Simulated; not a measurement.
Take KNbO₃ in the cubic perovskite structure (space group Pm-3m, No. 221; a = 3.986 Å) as the base. Axes: x, y, z lie along the cube axes.

Modification: uniaxial strain ε_yy = +4.33 %, all other strain components held at zero, atoms relaxed at fixed cell.

Levels (PAW): PBEsol (420 eV, without spin-orbit coupling); r2SCAN (500 eV, spin-orbit coupling left out); HSE06 (420 eV, spin-orbit coupling left out).

At the geometry relaxed with PBEsol, these levels gave the following band gaps, in shuffled order: (a) 1.41 eV, (b) 2.68 eV, (c) 1.82 eV.

**Question.** Match each gap to its level.

**Answer.** (a) PBEsol; (b) HSE06; (c) r2SCAN.

Single points use the geometry relaxed with PBEsol. HSE06 gaps are upper bounds (no full band path). Whether these cells are dynamically stable was not tested. Many cubic perovskites are stable only at high temperature; tilts and polar distortions were not tested. This is not the structure that KNbO3 has at room temperature and ambient pressure.
